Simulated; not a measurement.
## Response to strain in TlBr

Start from TlBr in the CsCl type structure (space group Pm-3m, No. 221; a = 4.053 Å). Axes: x, y, z lie along the cube axes.

Strains are applied to the cell and any free atomic positions relax; under biaxial strain the out-of-plane vector relaxes too.

Computed with PBE (PAW; 420 eV plane waves; no SOC).

Candidates:
(a) biaxial strain −2.08 %, plane normal [111], relaxed out of plane
(b) biaxial strain +0.42 %, plane normal [111], relaxed out of plane
(c) biaxial strain +0.83 %, plane normal [111], relaxed out of plane

Q: Order them by out-of-plane strain, highest first.

A: (a) biaxial strain −2.08 %, plane normal [111], relaxed out of plane (+3.23 %), (b) biaxial strain +0.42 %, plane normal [111], relaxed out of plane (-0.52 %), (c) biaxial strain +0.83 %, plane normal [111], relaxed out of plane (-0.97 %)

Stability against distortions was not tested.
